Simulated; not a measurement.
## TiB2: response to strain

Base system: TiB2 (space group P6/mmm, No. 191; a = 3.017 Å, c = 3.185 Å).

Strains are applied to the cell and any free atomic positions relax.

The values are results of PBEsol, scalar-relativistic without spin-orbit coupling, not measurements.

Notes on the quantities. energy relative to the base: free energy F; pressure: mean of the normal stresses, compression positive.

| change | energy relative to the base | pressure | shortest interatomic distance |
|---|---|---|---|
| base | 0 meV/atom | 0.0 GPa | 1.742 Å |
| isotropic strain −3.00 % | +62 meV/atom | 29.2 GPa | 1.690 Å |
| isotropic strain −2.50 % | +42 meV/atom | 23.5 GPa | 1.699 Å |
| isotropic strain −2.00 % | +27 meV/atom | 18.2 GPa | 1.707 Å |
| isotropic strain −1.50 % | +15 meV/atom | 13.3 GPa | 1.716 Å |
| isotropic strain −1.00 % | +6.5 meV/atom | 8.6 GPa | 1.725 Å |
| isotropic strain −0.50 % | +1.6 meV/atom | 4.1 GPa | 1.733 Å |
| isotropic strain +0.50 % | +1.6 meV/atom | -3.9 GPa | 1.751 Å |
| isotropic strain +1.50 % | +14 meV/atom | -11.0 GPa | 1.768 Å |
| isotropic strain +3.00 % | +52 meV/atom | -20.0 GPa | 1.794 Å |

A case with no gap was solved on a k-mesh chosen for an insulator, which is coarse for it. Stability against distortions was not tested. All final runs are without spin polarisation.
